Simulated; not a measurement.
Element substitutions in HfO2

Start from HfO$_{2}$ (space group P4_2/nmc, No. 137).

HfO$_{2}$ is taken in the tetragonal space group P4₂/nmc, origin choice 1 (No. 137), Pearson symbol tP6. Conventional cell: a = b = 3.6044 Å, c = 5.2643 Å, α = β = γ = 90.00°. Hf on 2a is coordinated by 4 O at 2.069 Å and 4 O at 2.420 Å. O on 4d sees 2 Hf at 2.069 Å and 2 Hf at 2.420 Å (tetrahedral). (Neighbours: up to the widest gap in distance over summed covalent radii, below 1.35, at either atom; cation-cation and far metal-metal contacts left out.)

Each row replaces one element on all its sites; cell and atoms are relaxed.

Level of theory: PBE (PAW; 420 eV plane waves; without spin-orbit coupling).

Task: Only one of these changes the space group of the base. Which?
(A) O → F
(B) O → S
(C) O → Te

Result: A, O → F. Computed: O → Te: P4_2/nmc (No. 137); O → S: P4_2/nmc (No. 137); O → F: I4/mmm (No. 139)

With Hf and Te present, leaving out spin-orbit coupling can change the band edges. Whether these cells are dynamically stable was not tested. As relaxed here, HfTe2, HfS2 and HfF2 are hypothetical phases, not in the database extracts checked. All final runs are without spin polarisation. HfF2 has a high density of states at the Fermi level and may be magnetic at this level. This is not the structure that HfO2 has at room temperature and ambient pressure.
